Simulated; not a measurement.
# Band offsets of MgS against BeTe

Offsets in eV, MgS less BeTe, by the potential line-up in superlattices of n layers of BeTe and m of MgS; lattices are PBE's; HSE06 edges stand on the PBE line-up; where a layer carries a field, the mean of both interfaces. Materials are held in the type named, stable or not. At left-anion interfaces BeTe ends on Te on both sides, at left-cation ones on Be; plain (001) layers have one of each.

Methods: PBE (plane waves to 420 eV, PAW); HSE06 (plane waves to 420 eV, PAW). Geometries and values that name no level are of the first. Spin–orbit coupling is left out; with elements this heavy it can move edges by tenths of an eV. HSE06 ran on meshes of its own (5×5×4, 5×4×5, 6×6×2); its edges and gaps are taken over the mesh and over extra points off it, mostly where PBE has its edges.

| type and plane | in-plane lattice | n/m | interfaces | ΔEv PBE | ΔEc PBE | ΔEv HSE06 | ΔEc HSE06 |
|---|---|---|---|---|---|---|---|
| (1) zinc blende (001) | BeTe | 6/6 | left-anion | … | – | … | – |
| (2) zinc blende (001) | BeTe | 6/6 | left-cation | -1.84 | – | -2.12 | – |
| (3) zinc blende (001) | BeTe | 6/6 | plain | -1.99 | – | -2.27 | – |
| (4) zinc blende (110) | BeTe | 7/7 | plain | -2.05 | – | -2.33 | – |
| (5) zinc blende (110) | Si | 4/4 | plain | -1.94 | – | -2.23 | – |
| (6) zinc blende (110) | Si | 7/7 | plain | … | – | … | – |
| (7) zinc blende (111) | BeTe | 4/5 | plain | -1.98 | – | -2.25 | – |
| (8) zinc blende (111) | BeTe | 5/4 | plain | -1.98 | – | -2.26 | – |
| (9) zinc blende (111) | Si | 4/5 | plain | -2.25 | – | -2.54 | – |

Task: What belongs in the gaps?

Result: 
- (1) zinc blende (001), ΔEv PBE: -2.14
- (1) zinc blende (001), ΔEv HSE06: -2.42
- (6) zinc blende (110), ΔEv PBE: -2.20
- (6) zinc blende (110), ΔEv HSE06: -2.48

Rows 5 and 6 are the same interface with layers of different thickness. Their offsets differ clearly, so four layers of each material are too few for a converged offset here.
